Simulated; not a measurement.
System: BaAl4 (I4/mmm, No. 139). Method: r²SCAN (plane waves, PAW).

Output (set-up and result lines):

```
Relaxation: its limit of steps is 80 (relax.max_steps)
Crystal: 5 atoms, lattice volume = 122.850 Å³
Basis set: ecut = 560 eV, 3647 PW (Γ), FFT grids on a1+a3, a2+a3, a3, exchange–correlation on 108×108×162 points (27 copies of the dense FFT grid, shifted against one another)
Bands: 16, of which v1, the nominal top of the filled ones, is band 11 counted from 1 (10 counted from 0)
Symmetry: 16 space group operations
Space group: I4/mmm (ITA 139), of the structure as read, at distance tolerance 5.0e-5 Å
k-points: 480 of 5832
Functional: x = r2scan, c = r2scan; τ floored in thin density (d = 2e-4 eV/Å³)
SCF iter   1: F=—  HF=-8127.382594 eV  |F-HF|=—  |Δ(HF+E_count)|=         —  Δρ=3.51e-3  dr2=2.51e-2  dr2_τ=1.47e-2
SCF iter   2: F=—  HF=-8127.481202 eV  |F-HF|=—  |Δ(HF+E_count)|=   9.86e-2  Δρ=2.58e-3  dr2=1.55e-2  dr2_τ=1.81e-4
  ...
SCF 1 converged in 7 iterations: F = -8127.480121 eV  dr2 = 5.18e-9
Crystal: 5 atoms, lattice volume = 122.850 Å³
Basis set: ecut = 560 eV, 3663 PW (Γ), FFT grids on a1+a3, a2+a3, a3, exchange–correlation on 108×108×162 points (27 copies of the dense FFT grid, shifted against one another)
Initial density: handed on by an earlier stage of this run
SCF 2 converged in 5 iterations: F = -8127.480530 eV  dr2 = 2.56e-8
Crystal: 5 atoms, lattice volume = 122.850 Å³
SCF 3 converged in 4 iterations: F = -8127.480788 eV  dr2 = 4.12e-8
Crystal: 5 atoms, lattice volume = 122.850 Å³
SCF iter   4: F=—  HF=-8127.480787 eV  |F-HF|=—  |Δ(HF+E_count)|=  1.20e-10  Δρ=1.72e-7  dr2=9.13e-11  dr2_τ=8.93e-13
SCF iter   5: F=-8127.480787 eV  HF=-8127.480787 eV  |F-HF|=9.09e-13  |Δ(HF+E_count)|=  3.64e-12  Δρ=3.83e-8  dr2=4.08e-12  dr2_τ=6.48e-14
SCF 4 converged in 5 iterations: F = -8127.480787 eV  dr2 = 4.08e-12
SCF converged after 5 iterations
Free energy (F): -8127.480787 eV
Internal energy: -8127.470836 eV  (E = F + TS)
E sigma→0 (E₀):  -8127.475811 eV
Fermi energy:    6.986900 eV
--- Forces (eV/Å), atoms counted from 1 ---
  atom   1  Ba     0.00000000     0.00000000     0.00000000
  atom   2  Al     0.00000000    -0.00000000     0.00000000
  atom   3  Al     0.00000000    -0.00000000     0.00000000
  atom   4  Al    -0.00000000     0.00000000     0.00105524
  atom   5  Al    -0.00000000    -0.00000000    -0.00105524
--- Stress (GPa, compression-positive) ---
       -1.960036       0.000000      -0.000000
        0.000000      -1.960036      -0.000000
        0.000000      -0.000000      -1.961348
  P = ⅓ Tr σ = -1.9605 GPa (-19.605 kbar)
```

Write an input file that could have produced this run (the log leaves some choices open).

Several could match; the one computed here: 
Input:
```yaml
crystal:
  lattice:
    - [-2.3133762874, 2.3133762874, 5.7387985894]
    - [2.3133762874, -2.3133762874, 5.7387985894]
    - [2.3133762874, 2.3133762874, -5.7387985894]
  atoms:
    - { symbol: Ba, position: [0.0, 0.0, 0.0] }
    - { symbol: Al, position: [0.75, 0.25, 0.5] }
    - { symbol: Al, position: [0.25, 0.75, 0.5] }
    - { symbol: Al, position: [0.3806036166, 0.3806036166, 0.0] }
    - { symbol: Al, position: [0.6193963834, 0.6193963834, 0.0] }
basis:
  ecutwfc: 560
  ecutrho_ratio: 4
  xc_grid: 3
kpoints:
  mp_grid: { grid: [18, 18, 18] }
hamiltonian:
  xc: r2scan
  dispersion: none
  pseudopotentials: { kind: paw }
scf:
  occupations: { method: fermi_dirac, width: 0.05 }
output:
  forces: true
  stress: true
  eigenvalues: true
relax:
  f_tol: 0.004
  escape_saddle: false
  max_steps: 80
  cell: { stress_tol: 0.02, fix: [volume] }
```

The cell is one volume of an energy–volume scan, off the minimum.

The PAW data were made under PBE.

Note: the volume lies 8 % above that of the published cell.
